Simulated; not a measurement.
## Quick settings and what they miss: the (001) slab of NiSb (cut from a parent of space group no. 194; 8 atoms in the cell)

Self-consistent single point.

```xyz
8
Lattice="3.8330 0.0000 0.0000 -1.9165 3.3195 0.0000 0.0000 0.0000 22.9533" Properties=species:S:1:pos:R:3 pbc="T T T"
Ni     0.0000     0.0000    10.8372
Ni     0.0000     0.0000     8.2791
Ni     0.0000     0.0000    15.9533
Ni     0.0000     0.0000    13.3953
Sb     0.0000     2.2130     7.0000
Sb     1.9165     1.1065     9.5581
Sb     0.0000     2.2130    12.1162
Sb     1.9165     1.1065    14.6743
```

Level of theory: PBE (plane waves, PAW).

Base settings: basis.ecutwfc = 30.9 Ry; kpoints.mp_grid.grid = 7 7 1; hamiltonian.xc = pbe; hamiltonian.pseudopotentials = {kind: paw} (the program's default PAW files); scf.occupations.method = fermi_dirac; scf.occupations.width = 0.0073 Ry.

Tight run (finer mesh or higher cutoff; not a proven limit): basis.ecutwfc: 30.9 Ry → 43.4 Ry; kpoints.mp_grid.grid: 7 7 1 → 10 10 1; scf.convergence.dr2_threshold: default (1e-07 eV) → 1e-09 eV. It gave Fermi level (on the code's own zero) 4.79 eV; pressure averaged over the cell with its vacuum 2.58 GPa; largest force (vector length) 1.697 eV/Å.

Quick runs, as changes from the base:
- A: the base itself
- B: basis.ecutwfc: 30.9 Ry → 15.4 Ry; kpoints.mp_grid.grid: 7 7 1 → 4 4 1
- C: basis.ecutwfc: 30.9 Ry → 15.4 Ry; kpoints.mp_grid.grid: 7 7 1 → 8 8 1; scf.occupations.method: fermi_dirac → gaussian; scf.occupations.width: 0.0073 Ry → 0.01 Ry
- D: kpoints.mp_grid.grid: 7 7 1 → 4 4 1
- E: basis.ecutwfc: 30.9 Ry → 18.4 Ry; kpoints.mp_grid.grid: 7 7 1 → 3 3 1; scf.occupations.method: fermi_dirac → gaussian; scf.occupations.width: 0.0073 Ry → 0.0367 Ry; scf.convergence.dr2_threshold: default (1e-07 eV) → 0.001 eV
- F: basis.ecutwfc: 30.9 Ry → 15.4 Ry; kpoints.mp_grid.grid: 7 7 1 → 2 2 1; scf.occupations.method: fermi_dirac → cold; scf.occupations.width: 0.0073 Ry → 0.01 Ry; scf.convergence.dr2_threshold: default (1e-07 eV) → 0.0001 eV

Energies are extrapolated to zero smearing width, which holds to low order in the width alone.

The count of work is k-points × plane waves × bands × iterations; it is no time. 

The starting cell comes from a database of computed structures (which also holds hypothetical and non-ambient phases and stackings), without a prior relaxation at this level. The slab is cut from that crystal, and its faces are unrelaxed. Its lattice was rescaled in the plane by a random factor within 2.5 % of one. Spin polarisation is off. The two faces of this cut differ, and no dipole correction was used. In the base run, forces exceed 1 eV/Å.

| run | energy less tight (meV/atom) | largest miss in a force vector (eV/Å) | count of work / tight |
|---|---|---|---|
| A | -0.2 | 0.044 | 0.29 |
| B | 8721.4 | 0.405 | 0.065 |
| C | 8749.4 | 0.297 | 0.15 |
| D | 11.7 | 0.186 | 0.14 |
| E | 1785.3 | 0.456 | 0.041 |
| F | 8783.3 | 1.143 | 0.037 |

Among the runs at the tight run's level, the energy misses run from 0.2 to 8783.3 meV/atom.

Keys are those of the program.
